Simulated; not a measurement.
## A computed series for TiS2: pressure series

Consider TiS2 in the CdI2 type structure (space group P-3m1, No. 164; layered, stacked along the Cartesian z axis).

```xyz
3
Lattice="3.4100 0.0000 0.0000 -1.7050 2.9531 0.0000 0.0000 0.0000 5.7407" Properties=species:S:1:pos:R:3 pbc="T T T"
Ti     0.0000     0.0000     0.0000
S      0.0000     1.9688     1.4060
S      1.7050     0.9844     4.3347
```

Cell and atoms are relaxed at each pressure.

Level of theory: plane-wave PAW DFT at the r2SCAN+rVV10 level (unnamed code 500 eV), spin-orbit coupling left out.

```tsv
variant	volume per atom	band gap	c/a ratio
base	19.27 Å³	0.13 eV	1.684
pressure −1 GPa	20.01 Å³	0.19 eV	1.725
pressure 1.8 GPa	18.43 Å³	zero	1.644
pressure 4.2 GPa	17.66 Å³	zero	1.616
pressure 9 GPa	16.61 Å³	zero	?
pressure 18 GPa	15.29 Å³	zero	1.582
pressure 30 GPa	14.06 Å³	zero	?
pressure 45 GPa	12.97 Å³	zero	1.606
pressure 60 GPa	12.14 Å³	zero	1.628
```

**Question.** What belongs in the blanks?

**Answer.** 
- pressure 9 GPa, c/a ratio: 1.593
- pressure 30 GPa, c/a ratio: 1.588

Load acts through the strain it causes; cell and atoms are relaxed under it. Whether these cells are dynamically stable was not tested. Competing high-pressure phases were not computed. All final runs are without spin polarisation. Gaps under 0.05 eV, about the width of the smearing, are given as zero. The zero or small gap of TiS2 can change with the level of theory.
